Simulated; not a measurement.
# AgCl: response to strain

Consider AgCl in the rock salt structure (space group Fm-3m, No. 225).

```yaml
crystal:
  lattice:
    - [0.00000, 2.80575, 2.80575]
    - [2.80575, 0.00000, 2.80575]
    - [2.80575, 2.80575, 0.00000]
  atoms:
    - { symbol: Ag, position: [0.00000, 0.00000, 0.00000] }
    - { symbol: Cl, position: [0.50000, 0.50000, 0.50000] }
```

Cartesian axes are those of the cell as printed.

Strains are applied to the cell and any free atomic positions relax; under biaxial strain the out-of-plane vector relaxes too.

All numbers come from Kohn–Sham DFT with the PBE functional, run with PAW and 420 eV plane waves, no SOC.

Candidates:
(a) biaxial strain +1.25 %, plane normal [111], relaxed out of plane
(b) biaxial strain −0.42 %, plane normal [111], relaxed out of plane
(c) biaxial strain −1.25 %, plane normal [111], relaxed out of plane

Question: Order them by out-of-plane strain, highest first.

Answer: (c) biaxial strain −1.25 %, plane normal [111], relaxed out of plane (+1.87 %), (b) biaxial strain −0.42 %, plane normal [111], relaxed out of plane (+0.63 %), (a) biaxial strain +1.25 %, plane normal [111], relaxed out of plane (-1.89 %)

Whether these cells are dynamically stable was not tested.
